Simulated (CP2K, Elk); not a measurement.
An Elk input for a self-consistent single point of Na2Se (Fm-3m, 3 atoms in the cell) (DFT, PBEsol, all-electron FP-LAPW, Elk's shipped species files, APW+lo basis with extra local orbitals):

```
tasks
  0

xctype
  22

rgkmax
  7.5

gmaxvr
  14.0

nxlo
  2

lorbcnd
  .true.

lmaxi
  3

stype
  3

swidth
  0.00183747

avec
    0.0000000000    6.3868491129    6.3868491129
    6.3868491129    0.0000000000    6.3868491129
    6.3868491129    6.3868491129    0.0000000000

sppath
  'species/'

atoms
  2   : nspecies
  'Na.in'   : spfname
  2   : natoms; atposl, bfcmt below
  0.2500000000  0.2500000000  0.2500000000    0.0 0.0 0.0
  0.7500000000  0.7500000000  0.7500000000    0.0 0.0 0.0
  'Se.in'   : spfname
  1   : natoms; atposl, bfcmt below
  0.0000000000  0.0000000000  0.0000000000    0.0 0.0 0.0

ngridk
  7 7 7
```

Task: Write the same calculation as an input for CP2K.

Result: This is the input that was run; spellings and numerical settings could be chosen otherwise.

```
&GLOBAL
  PROJECT run
  RUN_TYPE ENERGY_FORCE
  PRINT_LEVEL MEDIUM
&END GLOBAL
&FORCE_EVAL
  METHOD Quickstep
  STRESS_TENSOR ANALYTICAL
  &DFT
    BASIS_SET_FILE_NAME BASIS_MOLOPT
    POTENTIAL_FILE_NAME GTH_POTENTIALS
    &QS
      METHOD GPW
      EPS_DEFAULT 1E-10
    &END QS
    &MGRID
      CUTOFF 950
      REL_CUTOFF 50
      NGRIDS 5
    &END MGRID
    &SCF
      SCF_GUESS ATOMIC
      EPS_SCF 1E-6
      MAX_SCF 100
      ADDED_MOS 5
      &DIAGONALIZATION
        ALGORITHM STANDARD
      &END DIAGONALIZATION
      &MIXING
        METHOD BROYDEN_MIXING
        ALPHA 0.3
        NBUFFER 8
      &END MIXING
      &SMEAR ON
        METHOD FERMI_DIRAC
        ELECTRONIC_TEMPERATURE [K] 580.23
      &END SMEAR
    &END SCF
    &KPOINTS
      SCHEME MONKHORST-PACK 7 7 7
    &END KPOINTS
    &XC
      &XC_FUNCTIONAL
        &PBE
          PARAMETRIZATION PBESOL
        &END PBE
      &END XC_FUNCTIONAL
    &END XC
    &PRINT
      &MO
        EIGENVALUES T
        OCCUPATION_NUMBERS T
        NDIGITS 8
        FILENAME mo
        &EACH
          QS_SCF 0
        &END EACH
        ADD_LAST NUMERIC
      &END MO
      &MULLIKEN ON
      &END MULLIKEN
    &END PRINT
  &END DFT
  &SUBSYS
    &CELL
      A 4.77972400 0.00000000 0.00000000
      B 2.38986200 4.13936200 0.00000000
      C 2.38986200 1.37978700 3.90262800
      PERIODIC XYZ
    &END CELL
    &COORD
      Na       2.38986200     1.37978725     0.97565700
      Na       7.16958600     4.13936175     2.92697100
      Se       0.00000000     0.00000000     0.00000000
    &END COORD
    &KIND Na
      BASIS_SET DZVP-MOLOPT-SR-GTH-q9
      POTENTIAL GTH-PBE-q9
    &END KIND
    &KIND Se
      BASIS_SET DZVP-MOLOPT-SR-GTH-q6
      POTENTIAL GTH-PBE-q6
    &END KIND
  &END SUBSYS
  &PRINT
    &FORCES ON
    &END FORCES
    &STRESS_TENSOR ON
    &END STRESS_TENSOR
  &END PRINT
&END FORCE_EVAL
```

Basis, cutoffs, solver keys and any potentials are the target program's own. This input uses DFT PBEsol, GPW, DZVP-MOLOPT-SR-GTH basis, GTH-PBE potentials (GTH_POTENTIALS). Both were run: gap on the mesh 1.997 eV in Elk and 1.966 in CP2K.

On Elk: the starting cell comes from a database of computed structures (which also holds hypothetical and non-ambient phases and stackings), without a prior relaxation at this level. Values depend on the basis (sphere radii, cutoffs, local orbitals), which need not be converged.

On CP2K: the starting cell comes from a database of computed structures (which also holds hypothetical and non-ambient phases and stackings), without a prior relaxation at this level. Values carry the incompleteness of an atom-centred basis. The potentials were made for another functional than the one used.
